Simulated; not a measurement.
NH3 on the 1x1 (100) surface of beta Ga2O3 (cut with top plane Ga + 2 O), one in a 2x1 cell, energies for each (36.2 Å²). Energies are against NH3(g), without zero-point or thermal terms; each row is named by its start (#2, #3: further inequivalent places of a kind).

Host crystal: beta Ga2O3, with a band gap (PBE, scalar-relativistic without spin-orbit coupling).

Method: PBE with D3(BJ) dispersion (plane waves to 420 eV, PAW).

Model: 44-atom slab, 10.2 Å thick at the start under the adsorbate (thin: gaps and levels are the slab's own), 3x4x1 mesh, Fermi-Dirac 0.01 eV, dipole correction, 20 atoms held, the rest relaxed; each run with such symmetry as its start has; no spin, no spin-orbit, no U.

A negative adsorption energy means that the adsorbate is more stable on the surface than in its reference. Starts that drift may end in the same place. Heights count from the host atoms within 0.3 Å of the top one.

```
starting site                         E_ads (eV)  height (Å)  nearest host atom (Å)  bonded to  change of the vacuum step (eV)  lateral drift (Å)
------------------------------------  ----------  ----------  ---------------------  ---------  ------------------------------  -----------------
top O                                      -0.85        2.02                Ga 2.14         Ga                           -2.52                1.9
top O #2                                   -0.85        2.02                Ga 2.14         Ga                           -2.50                1.9
top Ga                                     -0.85        2.02                Ga 2.14         Ga                           -2.51                0.1
hollow Ga-O-O over Ga at depth 3.2 Å       -0.85        2.02                Ga 2.14         Ga                           -2.52                1.2
hollow Ga over Ga at depth 9.3 Å           -0.85        2.02                Ga 2.14         Ga                           -2.51                1.2
```
